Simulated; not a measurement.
System: 1T (CdI2-type) MgBr2. Method: r²SCAN-D4 (plane waves, PAW).

Settings: plane-wave cutoff 500 eV, 12×12×6 k mesh (along the axes of the cell as run), gaussian smearing 0.02 eV, scalar-relativistic PAW data made under PBE.

Cell (relaxed at this level):

Space group P-3m1 (No. 164); a = 3.8357 Å, b = 3.8357 Å, c = 6.3405 Å, α = 90.00°, β = 90.00°, γ = 120.00°

```tsv
atom	site	symmetry	x	y	z
Mg	1a	-3m.	0.0000	0.0000	0.0000
Br	2d	3m.	0.3333	0.6667	0.2362
```

### Question
What does this level give for the band gap?

### Answer

- band gap = 5.22 eV (on the SCF k mesh)

Spin–orbit coupling is not included.

Static lattice: no zero-point or thermal effects.
